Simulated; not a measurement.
Starting structure for Co on the 1x1 (0001) surface of hcp Co, ferromagnetic, one in a 2x2 cell, started at the site 'bridge Co-Co (span 2.5 Å)'.

```xyz
17
Lattice="4.9858 0.0000 0.0000 -2.4929 4.3179 0.0000 0.0000 0.0000 25.5000" Properties=species:S:1:pos:R:3 pbc="T T T"
Co     1.2465     0.7196     9.7630
Co     0.0000     2.8786     9.7630
Co     3.7394     0.7196     9.7630
Co     2.4929     2.8786     9.7630
Co     0.0000     1.4393    11.7164
Co    -1.2465     3.5982    11.7164
Co     2.4929     1.4393    11.7164
Co     1.2465     3.5982    11.7164
Co     1.2465     0.7196    13.7836
Co     0.0000     2.8786    13.7836
Co     3.7394     0.7196    13.7836
Co     2.4929     2.8786    13.7836
Co     0.0000     1.4393    15.7370
Co    -1.2465     3.5982    15.7370
Co     2.4929     1.4393    15.7370
Co     1.2465     3.5982    15.7370
Co     0.6232     0.3598    17.9971
```

Calculation: PBE (plane waves to 420 eV, PAW).

Slab: 17 atoms, 6.0 Å thick at the start under the adsorbate (thin: gaps and levels are the slab's own); k 7x7x1, smearing 0.1 eV, dipole-corrected; 8 atoms held, the rest relaxed; start symmetry kept, larger cells not searched; spin-polarised, no spin-orbit, no U, no dispersion correction. Held atoms (counted from 1): 1, 2, 3, 4, 5, 6, 7, 8.

Question: Which atoms move most when this structure relaxes, how far, and what energy is gained?

Answer: the energy falls by 0.99 eV. The run ends with a moment of 28.8 μB a cell. At the end it is bonded to 3 Co. In PBE it is, or lies within 0.03 eV of, the lowest of the starts that converged. Moves over a fifth of the largest (Å, atoms counted from 1):

| atom | Δx | Δy | Δz |
|---|---|---|---|
| Co17 | 0.63 | 0.37 | -0.56 |

Path of the relaxation:

```json
[
 {"step": "1", "E − E_final (eV)": "0.988", "largest force component (eV/Å)": "2.228"},
 {"step": "2", "E − E_final (eV)": "0.533", "largest force component (eV/Å)": "1.920"},
 {"step": "3", "E − E_final (eV)": "0.213", "largest force component (eV/Å)": "0.480"},
 {"step": "4", "E − E_final (eV)": "0.101", "largest force component (eV/Å)": "0.203"},
 {"step": "6", "E − E_final (eV)": "0.030", "largest force component (eV/Å)": "0.171"},
 {"step": "7", "E − E_final (eV)": "0.001", "largest force component (eV/Å)": "0.018"},
 {"step": "8", "E − E_final (eV)": "0.001", "largest force component (eV/Å)": "0.019"},
 {"step": "9", "E − E_final (eV)": "0.000", "largest force component (eV/Å)": "0.016"}
]
```
